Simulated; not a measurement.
Consider the following.

End structure of the (211) surface of rock-salt LiF in its 1x1 cell (cut with top plane F + Li, bottom plane F + Li), outermost plane spacing 0.83 Å in the ideal cut:

```
CELL_PARAMETERS angstrom
      2.87668     0.00000     0.00000
      0.00000     7.04639     0.00000
      0.00000     0.00000    27.00000
ATOMIC_POSITIONS crystal
  F  0.50000 0.79963 0.30314
  Li 0.50000 0.30034 0.31347
  F  0.00000 0.16765 0.32902
  Li 0.00000 0.68930 0.32961
  F  0.50000 0.48667 0.35959
  Li 0.50000 0.97591 0.35361
  F  0.00000 0.83114 0.39301
  Li 0.00000 0.33000 0.39610
  F  0.50000 0.16830 0.42332
  Li 0.50000 0.66905 0.42284
  F  0.00000 0.50030 0.45364
  Li 0.00000 0.99971 0.45274
  F  0.50000 0.83258 0.48457
  Li 0.50000 0.33081 0.48560
  F  0.00000 0.16742 0.51543
  Li 0.00000 0.66919 0.51440
  F  0.50000 0.49970 0.54636
  Li 0.50000 0.00029 0.54726
  F  0.00000 0.83170 0.57668
  Li 0.00000 0.33095 0.57716
  F  0.50000 0.16886 0.60699
  Li 0.50000 0.67000 0.60390
  F  0.00000 0.51333 0.64041
  Li 0.00000 0.02409 0.64639
  F  0.50000 0.83235 0.67098
  Li 0.50000 0.31070 0.67039
  F  0.00000 0.20037 0.69686
  Li 0.00000 0.69966 0.68653
```

Model: 28-atom slab, F14Li14, 10.8 Å thick at the start, 9x4x1 mesh, Fermi-Dirac 0.025 eV, dipole correction, all atoms relaxed; symmetry of the start imposed; no spin, no spin-orbit, no U.

Task: What is the computed electron affinity (the ionisation potential less the bulk band gap) (PBE run with an electronic-structure code)?

Result: -0.73 eV

Task: What surface energy (mean of both faces) does PBE give?

Result: 1.01 J/m²

Task: What ionisation potential (bulk valence edge below the top vacuum level) does PBE give?

Result: 8.10 eV
